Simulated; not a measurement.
Start of a relaxation of beta tin (1 1 0) on diamond (1 1 1) (film strained to the substrate, started from cuts of the bulks and a machine-learned relaxation; slabs C70 and Sn12, which can lie off the formulas), prepared with a machine-learned potential:

```xyz
82
Lattice="6.6818 0.0000 -0.0045 1.4318 4.1333 0.0050 -0.0193 1.0053 28.2255" Properties=species:S:1:pos:R:3 pbc="T T T"
C      5.6636     0.8367     1.0603
C      3.5615     1.8027     0.9786
C      5.6590     4.5880     1.0687
C      1.2268     0.2932     1.0424
C      1.3438     3.8155     1.0764
C      5.8584     1.3950     2.4784
C      3.4806     2.2217     2.4699
C      5.4216     3.9745     2.5073
C      1.5619     0.5685     2.4823
C      1.1189     3.1519     2.5068
C      6.8280     4.1891     3.1072
C      2.9920     0.8718     3.0280
C      4.9226     2.5442     2.9421
C      2.5422     3.3349     3.0369
C      0.6234     1.7242     2.9514
C      6.8277     4.1841     4.6076
C      2.9977     0.8772     4.5659
C      4.9211     2.5385     4.5263
C      2.5438     3.3452     4.5711
C      0.6241     1.7139     4.5302
C      6.3482     2.8003     5.0765
C      3.9703     3.6273     5.0786
C      4.4376     1.1623     5.0795
C      2.0487     1.9777     5.0792
C      0.1560     0.3291     5.0812
C      6.3507     2.7952     6.6240
C      3.9684     3.6254     6.6264
C      4.4407     1.1536     6.6251
C      2.0536     1.9735     6.6264
C      0.1514     0.3227     6.6270
C      5.8742     1.4207     7.1418
C      3.4863     2.2507     7.1434
C      5.4006     3.9016     7.1379
C      1.5815     0.5943     7.1392
C      1.1021     3.0744     7.1435
C      5.8745     1.4161     8.6876
C      3.4910     2.2459     8.6899
C      5.4041     3.8964     8.6830
C      1.5798     0.5913     8.6830
C      1.1068     3.0675     8.6916
C      6.8369     4.1662     9.2050
C      3.0127     0.8594     9.1911
C      4.9250     2.5244     9.2031
C      2.5400     3.3496     9.2071
C      0.6227     1.6892     9.2070
C      6.8435     4.1619    10.7533
C      3.0146     0.8561    10.7324
C      4.9300     2.5257    10.7524
C      2.5467     3.3488    10.7567
C      0.6240     1.6859    10.7574
C      6.3594     2.7886    11.2981
C      3.9749     3.6158    11.3099
C      4.4539     1.1400    11.2161
C      2.0617     1.9691    11.2272
C      1.5902     4.4349    11.3062
C      6.3640     2.7818    12.8700
C      3.9805     3.6149    12.9094
C      4.4486     1.1359    12.7128
C      2.0677     1.9631    12.7300
C      1.5903     4.4249    12.8797
C      5.8402     1.3725    13.3372
C      3.4746     2.1664    13.3217
C      5.4398     3.9433    13.3442
C      1.6016     0.6350    13.3399
C      1.1316     3.0026    13.3698
C      5.5139     1.0816    14.7745
C      3.2680     1.5598    14.7391
C      5.6497     4.5581    14.7848
C      1.8320     1.1805    14.7823
C      1.2003     2.5471    14.8600
Sn     2.6199     3.6306    16.2427
Sn     6.0339     2.6567    16.1102
Sn     1.6175     2.2358    18.9361
Sn     5.5547     4.5327    18.7471
Sn     2.3094     4.2770    21.0656
Sn     5.1146     2.3432    20.7883
Sn     7.1456     3.2244    23.4518
Sn     3.2068     1.0719    23.0539
Sn     6.1650     1.2648    25.4821
Sn     3.6577     3.2400    25.1634
Sn     4.9590     3.9449    27.8409
Sn     1.7066     2.9143    27.9589
```

Level of theory: PBE (plane waves to 420 eV, PAW). Spin–orbit coupling is left out; the runs are not spin-polarised. Its k-point mesh 4×6×1, Fermi–Dirac width 0.05 eV.

Held fixed: cell quantities a, b, gamma; free forces relaxed under 0.04 eV/Å.

### Question
What does it relax into, and how much energy is released?

### Answer
The energy falls by 1.566 eV, and the end has space group P1.

```xyz
82
Lattice="6.6799 0.0020 -0.1582 1.4325 4.1325 0.0652 -0.6686 1.6420 27.7171" Properties=species:S:1:pos:R:3 pbc="T T T"
C      5.2362     1.1176     0.7326
C      3.1151     2.0842     0.7574
C      5.2103     4.8174     0.8586
C      0.7767     0.6470     0.9149
C      0.9627     4.0795     0.9722
C      5.4684     1.6288     2.2430
C      3.0787     2.4464     2.2935
C      5.0329     4.1962     2.3307
C      1.1971     0.7789     2.3423
C      0.7427     3.3784     2.4179
C      6.4570     4.4074     2.8976
C      2.6283     1.0861     2.8490
C      4.5432     2.7534     2.7442
C      2.1692     3.5469     2.9307
C      0.2392     1.9390     2.8306
C      6.4917     4.3599     4.3961
C      2.6654     1.0513     4.3849
C      4.5831     2.7113     4.3448
C      2.2062     3.5181     4.4589
C      0.2866     1.8859     4.4301
C      6.0234     2.9670     4.8537
C      3.6449     3.7906     4.9360
C      4.1145     1.3227     4.8652
C      1.7276     2.1387     4.9431
C     -0.1718     0.4899     4.9452
C      6.0617     2.9274     6.4028
C      3.6808     3.7551     6.4820
C      4.1529     1.2841     6.4109
C      1.7647     2.1025     6.4882
C     -0.1365     0.4534     6.4919
C      5.5974     1.5419     6.8997
C      3.2113     2.3686     6.9773
C      5.1235     4.0212     6.9657
C      1.3034     0.7136     6.9808
C      0.8272     3.1922     7.0495
C      5.6343     1.5041     8.4459
C      3.2487     2.3319     8.5239
C      5.1609     3.9838     8.5103
C      1.3388     0.6765     8.5239
C      0.8647     3.1550     8.5985
C      6.6071     4.2425     9.0031
C      2.7812     0.9355     9.0076
C      4.6947     2.6004     9.0079
C      2.3101     3.4245     9.0884
C      0.3938     1.7636     9.0930
C      6.6441     4.2041    10.5501
C      2.8172     0.8986    10.5458
C      4.7319     2.5640    10.5545
C      2.3485     3.3869    10.6395
C      0.4305     1.7261    10.6435
C      6.1731     2.8185    11.0609
C      3.7924     3.6455    11.1475
C      4.2643     1.1698    11.0025
C      1.8777     1.9958    11.0942
C      1.4046     4.4650    11.2228
C      6.2159     2.7812    12.6387
C      3.8372     3.6092    12.7623
C      4.2927     1.1365    12.4893
C      1.9183     1.9588    12.5944
C      1.4441     4.4188    12.8148
C      5.6983     1.3881    13.0856
C      3.3441     2.1644    13.1367
C      5.3124     3.9218    13.1690
C      1.4661     0.6143    13.1899
C      0.9903     2.9891    13.2776
C      5.3530     1.1489    14.5300
C      3.2103     1.5558    14.6237
C      5.6002     4.4535    14.6388
C      1.7260     1.1101    14.6564
C      1.1049     2.5088    14.7788
Sn     2.7733     3.4136    15.9755
Sn     6.0188     2.6574    15.9812
Sn     1.1634     3.7079    18.5212
Sn     5.6167     5.9411    18.4742
Sn     2.6630     5.5609    20.5376
Sn     4.9960     3.6633    20.5260
Sn     7.5456     3.8634    22.2450
Sn     4.0153     2.0761    22.9071
Sn     6.4896     2.3226    24.6191
Sn     3.4837     4.5821    24.4191
Sn     4.0868     4.6785    27.2637
Sn     0.6016     3.9059    27.2434
```
